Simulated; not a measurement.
Base system: V3Si in the A15 (Cr3Si type) structure (space group Pm-3n, No. 223; a = 4.701 Å). Axes: x, y, z lie along the cube axes.

Computed with PBE, PAW, 420 eV (scalar-relativistic without spin-orbit coupling).

Before the change:

```
Quantity    Value
--------  -------
Pressure  0.0 GPa
```

The change: the cell is stretched by 0.74 % along x with no lateral relaxation; the atoms relax in the strained cell.

Task: Estimate the effect on the energy relative to the base.

Result: The energy goes up by 0.5 meV/atom.

Task: Estimate the effect on the pressure.

Result: The pressure (mean of the normal stresses, compression positive) goes from zero to -1.4 GPa.

Without a gap, meshes like the base's 10×10×10 leave anisotropic stresses uncertain by several tenths of a GPa, and small strain energies with them. Whether these cells are dynamically stable was not tested. Seeded moments were not kept for the base. The final runs are not spin-polarised.
